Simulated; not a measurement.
This concerns the energy of configuration A over configuration B. The value is E(A) − E(B).

Cell A: a slab of SnO2 (rutile, P4₂/mnm) cut along (110), 56 atoms, rectangular cell of 9.69 × 6.78 Å (65.7 Å²), symmetry Pmm2 within 0.02 Å, 11.4 Å thick under 14 Å of vacuum, in-plane vectors held at the crystal's; planes from bottom to top: O3 | Sn6O6 | O3 × 2 | Sn6O6 | O3 × 2 | Sn6O6 | O3 | H2; added, foreign or displaced atoms, above the top plane: two times H with no bond to the solid, the nearest Sn 3.56 Å from H; spin state with PBE: run without spin, k-point mesh 3×3×1.
```yaml
crystal:
  lattice:
    - [9.68951, 0.00000, 0.00000]
    - [0.00000, 6.77920, 0.00000]
    - [0.00000, 0.00000, 25.79864]
  atoms:
    - { symbol: Sn, position: [0.16667, 0.25000, 0.35317] }
    - { symbol: Sn, position: [0.00001, 0.75000, 0.36141] }
    - { symbol: O, position: [0.16667, 0.56474, 0.35156] }
    - { symbol: O, position: [0.16667, 0.93526, 0.35156] }
    - { symbol: O, position: [0.00001, 0.25000, 0.30698] }
    - { symbol: O, position: [0.00001, 0.25000, 0.40975] }
    - { symbol: Sn, position: [0.16667, 0.75000, 0.49028] }
    - { symbol: Sn, position: [0.99999, 0.25000, 0.49023] }
    - { symbol: O, position: [0.16667, 0.05181, 0.49023] }
    - { symbol: O, position: [0.16667, 0.44819, 0.49023] }
    - { symbol: O, position: [0.00003, 0.75000, 0.43934] }
    - { symbol: O, position: [0.99989, 0.75000, 0.54108] }
    - { symbol: Sn, position: [0.16667, 0.25000, 0.62729] }
    - { symbol: Sn, position: [0.00006, 0.75000, 0.61901] }
    - { symbol: O, position: [0.16667, 0.56460, 0.62853] }
    - { symbol: O, position: [0.16667, 0.93540, 0.62853] }
    - { symbol: O, position: [0.99990, 0.25000, 0.57072] }
    - { symbol: O, position: [0.99997, 0.25000, 0.67350] }
    - { symbol: Sn, position: [0.50000, 0.25000, 0.35315] }
    - { symbol: Sn, position: [0.33332, 0.75000, 0.36141] }
    - { symbol: O, position: [0.49999, 0.56474, 0.35157] }
    - { symbol: O, position: [0.49999, 0.93526, 0.35157] }
    - { symbol: O, position: [0.33332, 0.25000, 0.30698] }
    - { symbol: O, position: [0.33333, 0.25000, 0.40975] }
    - { symbol: Sn, position: [0.50000, 0.75000, 0.49018] }
    - { symbol: Sn, position: [0.33334, 0.25000, 0.49023] }
    - { symbol: O, position: [0.50002, 0.05180, 0.49021] }
    - { symbol: O, position: [0.50002, 0.44820, 0.49021] }
    - { symbol: O, position: [0.33331, 0.75000, 0.43934] }
    - { symbol: O, position: [0.33344, 0.75000, 0.54108] }
    - { symbol: Sn, position: [0.49998, 0.25000, 0.62727] }
    - { symbol: Sn, position: [0.33327, 0.75000, 0.61901] }
    - { symbol: O, position: [0.49998, 0.56480, 0.62894] }
    - { symbol: O, position: [0.49998, 0.93520, 0.62894] }
    - { symbol: O, position: [0.33344, 0.25000, 0.57072] }
    - { symbol: O, position: [0.33336, 0.25000, 0.67350] }
    - { symbol: Sn, position: [0.83333, 0.25000, 0.35315] }
    - { symbol: Sn, position: [0.66667, 0.75000, 0.36139] }
    - { symbol: O, position: [0.83335, 0.56474, 0.35157] }
    - { symbol: O, position: [0.83335, 0.93526, 0.35157] }
    - { symbol: O, position: [0.66667, 0.25000, 0.30696] }
    - { symbol: O, position: [0.66667, 0.25000, 0.40973] }
    - { symbol: Sn, position: [0.83334, 0.75000, 0.49018] }
    - { symbol: Sn, position: [0.66667, 0.25000, 0.49020] }
    - { symbol: O, position: [0.83331, 0.05180, 0.49021] }
    - { symbol: O, position: [0.83331, 0.44820, 0.49021] }
    - { symbol: O, position: [0.66667, 0.75000, 0.43931] }
    - { symbol: O, position: [0.66667, 0.75000, 0.54109] }
    - { symbol: Sn, position: [0.83335, 0.25000, 0.62727] }
    - { symbol: Sn, position: [0.66667, 0.75000, 0.61901] }
    - { symbol: O, position: [0.83335, 0.56480, 0.62894] }
    - { symbol: O, position: [0.83335, 0.93520, 0.62894] }
    - { symbol: O, position: [0.66667, 0.25000, 0.57071] }
    - { symbol: O, position: [0.66667, 0.25000, 0.67348] }
    - { symbol: H, position: [0.12790, 0.75000, 0.74854] }
    - { symbol: H, position: [0.20543, 0.75000, 0.74854] }
```

Cell B: a slab of SnO2 (rutile, P4₂/mnm) cut along (110), 56 atoms, rectangular cell of 9.69 × 6.78 Å (65.7 Å²), symmetry Pmm2 within 0.02 Å, 10.7 Å thick under 15 Å of vacuum, in-plane vectors held at the crystal's; planes from bottom to top: O3 | Sn6O6 | O3 × 2 | Sn6O6 | O3 × 2 | Sn6O6 | O3 | H2, its two faces unlike (dipole correction applied); added, foreign or displaced atoms, above the top plane: two times H with no bond to the solid, its nearest contact H···Sn 2.64 Å; spin state with PBE: run without spin, k-point mesh 3×3×1.
```xyz
56
Lattice="9.6895 0.0000 0.0000 0.0000 6.7792 0.0000 0.0000 0.0000 26.1698" Properties=species:S:1:pos:R:3 pbc="T T T"
Sn     1.6149     1.6948     9.1490
Sn     0.0007     5.0844     9.3617
O      1.6155     3.8283     9.1076
O      1.6155     6.3405     9.1076
O     -0.0003     1.6948     7.9579
O      0.0006     1.6948    10.6092
Sn     1.6173     5.0844    12.6907
Sn    -0.0001     1.6948    12.6850
O      1.6149     0.3507    12.6868
O      1.6149     3.0389    12.6868
O      0.0038     5.0844    11.3716
O     -0.0034     5.0844    13.9937
Sn     1.6141     1.6948    16.2172
Sn    -0.0011     5.0844    16.0007
O      1.6105     3.8278    16.2596
O      1.6105     6.3410    16.2596
O     -0.0017     1.6948    14.7616
O      0.0011     1.6948    17.4147
Sn     4.8448     1.6948     9.1490
Sn     3.2298     5.0844     9.3645
O      4.8442     3.8283     9.1076
O      4.8442     6.3405     9.1076
O      3.2298     1.6948     7.9577
O      3.2298     1.6948    10.6096
Sn     4.8423     5.0844    12.6907
Sn     3.2298     1.6948    12.6851
O      4.8447     0.3507    12.6868
O      4.8447     3.0389    12.6868
O      3.2298     5.0844    11.3754
O      3.2298     5.0844    14.0082
Sn     4.8456     1.6948    16.2172
Sn     3.2298     5.0844    16.0272
O      4.8492     3.8278    16.2596
O      4.8492     6.3410    16.2596
O      3.2298     1.6948    14.7609
O      3.2298     1.6948    17.4109
Sn     8.0746     1.6948     9.1497
Sn     6.4590     5.0844     9.3617
O      8.0746     3.8285     9.1092
O      8.0746     6.3403     9.1092
O      6.4599     1.6948     7.9579
O      6.4591     1.6948    10.6092
Sn     8.0746     5.0844    12.6772
Sn     6.4598     1.6948    12.6850
O      8.0746     0.3506    12.6834
O      8.0746     3.0389    12.6834
O      6.4559     5.0844    11.3716
O      6.4631     5.0844    13.9937
Sn     8.0746     1.6948    16.2235
Sn     6.4608     5.0844    16.0007
O      8.0746     3.8285    16.2631
O      8.0746     6.3403    16.2631
O      6.4614     1.6948    14.7616
O      6.4586     1.6948    17.4147
H      2.8511     5.0844    18.6435
H      3.6086     5.0844    18.6435
```

Computed with an electronic-structure code (plane waves, PAW), its PAW set soft_1, cutoff 420 eV, 500 eV for r2SCAN. The structures are at rest with PBE+D3(BJ), within the held lattices; other levels are single points on them. HSE06 runs on coarser k-point meshes, mended by the PBE difference between the two meshes. Neutral cells; Fermi-Dirac smearing of at most 0.05 eV in the solids, energies taken to zero width. The lattices are those relaxed with PBE+D3(BJ), so at other levels the solids can be strained, which adds to the spread. Larger cells are relaxed from a start prepared with the learned potential CHGNet, on a coarser mesh till forces fall under 0.03 eV/Å, which some starts already meet. A dispersion term (D3(BJ), or D4 for r2SCAN) was computed beside these levels and is taken off wherever the name lacks it. Space groups of crystals are read within 0.01 Å. Static lattices, no vibrational contributions. No structure search was made; lower ones may exist. The runs are scalar-relativistic, without spin-orbit coupling. Values are for these cell sizes. Cell A has symmetry Pmm2 within 0.02 Å and got no random move, so less symmetric positions, which may lie lower, weren't tried. Cell B has symmetry Pmm2 within 0.02 Å and got no random move, so less symmetric positions, which may lie lower, weren't tried.

Give the value at the level HSE06.

0.09 eV for A less B, so B lies lower.

What do the other levels give, and how wide is the spread?


```tsv
Level	value (eV)	less HSE06
PBE	0.06	-0.03
PBE+D3(BJ)	0.09	0.00
r2SCAN	0.11	0.02
r2SCAN+D4	0.12	0.03
```

The levels shown span 0.06 eV, from PBE (0.06) to r2SCAN+D4 (0.12).

The program is a quantum-chemistry and plane-wave code.
